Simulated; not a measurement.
Consider ZrO$_{2}$ (space group P4_2/nmc, No. 137; a = 3.621 Å, c = 5.284 Å). Axes: x, y, z lie along a, b, c of the conventional cell.

All numbers come from PBE, PAW, 420 eV (scalar-relativistic without spin-orbit coupling), earlier PAW set.

For the base:

* **Electron mass**: 2.3 mₑ along c, 0.61 mₑ across (at Γ)
* **Band gap**: 4.04 eV

Now apply this change: tensor shear ε_xz = −0.76 % (engineering shear γ = -0.0152); the atoms relax in the strained cell.

### Question
Predict the new electron mass, stress, largest internal atomic displacement and band gap.

### Answer
The electron mass becomes 2.3 mₑ along z, 0.62 mₑ across (at Γ) (base: 2.3 mₑ along c, 0.61 mₑ across (at Γ)); the stress (xx, yy, zz, yz, xz, xy; compression positive) amounts to (0.17, 0.02, 0.11, 0.00, 0.13, 0.00) GPa; the largest internal atomic displacement amounts to 0.023 Å; the band gap is nearly the same (4.04 eV against 4.05 eV).

Effective masses come from finite differences of ±0.01 Å⁻¹. Stability against distortions was not tested. This is not the structure that ZrO2 has at room temperature and ambient pressure.
